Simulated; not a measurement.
A stack in vacuum: Al-slab (3×3) on GaN-ML (√7×√7), twisted by 19.1° (the planes next to the gap being Ga/N below and Al above; GaN-ML a predicted or substrate-bound sheet, here free; layers strained to one cell); the local minimum reached from a spacing of 2.1 Å, and another start can end elsewhere.

Computed with PBE+D3(BJ) (plane waves to 420 eV, PAW). Scalar-relativistic, without spin–orbit coupling. Its k-point mesh 5×5×1, Fermi–Dirac width 0.05 eV. A dipole correction is on.

Q: Predict its spacing, binding and band alignment.

A: 
- gap in height between the sheet's highest atom and the lowest Al atom (both facing layers ripple, so their mean planes lie further apart) = 2.04 Å
- step of the vacuum level across the stack (top less bottom) = -0.10 eV
- in-plane strain of Al-slab against the same thin slab relaxed alone = +2.6 %
- interaction energy of the frozen layers = -81.9 meV/Å²
- interaction energy without the D3 term at this geometry = -48.9 meV/Å²
- work functions of the lower and upper faces = 4.09 and 3.98 eV
- estimate of the barrier from a rigid shift of the sheet's edges = withheld, since binding this strong or this close can mix the sheet's bands with the metal's
- work function of the Al slab alone, frozen as in the stack, on the face that meets the sheet = 4.07 eV
- electron barrier by the Schottky–Mott rule, from the layers frozen as in the stack = 0.75 eV
